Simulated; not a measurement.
The reference is TlBiS2 (space group R-3m, No. 166).

```yaml
crystal:
  lattice:
    - [2.04267, 1.17933, 7.23198]
    - [-2.04267, 1.17933, 7.23198]
    - [0.00000, -2.35867, 7.23198]
  atoms:
    - { symbol: Tl, position: [0.50000, 0.50000, 0.50000] }
    - { symbol: Bi, position: [0.00000, 0.00000, 0.00000] }
    - { symbol: S, position: [0.26124, 0.26124, 0.26124] }
    - { symbol: S, position: [0.73876, 0.73876, 0.73876] }
```

Cartesian axes are those of the cell as printed.

Level of theory: PBEsol, PAW, cutoff 420 eV, without spin-orbit coupling.

Perturbation: the cell is stretched by 3.00 % along x with no lateral relaxation, atoms relaxed at fixed cell.

Question: Predict the stress tensor and what it implies for the stiffness.

Answer: Stress of the strained cell less that of the base (GPa, compression positive):
```
  -2.42    0.00    0.00
   0.00   -0.73   -0.40
   0.00   -0.40   -0.91
```

Then −Δσ_ii/ε with ε = 0.0300 gives secant stiffness values (nonlinear terms included at this strain): C11 ≈ 81 GPa, C12 ≈ 24 GPa and C13 ≈ 30 GPa.

As a check, the harmonic strain energy −½ V₀ Δσ:ε is 5.9 meV/atom; the computed energy rise is 6.1 meV/atom.

Stability against distortions was not tested.
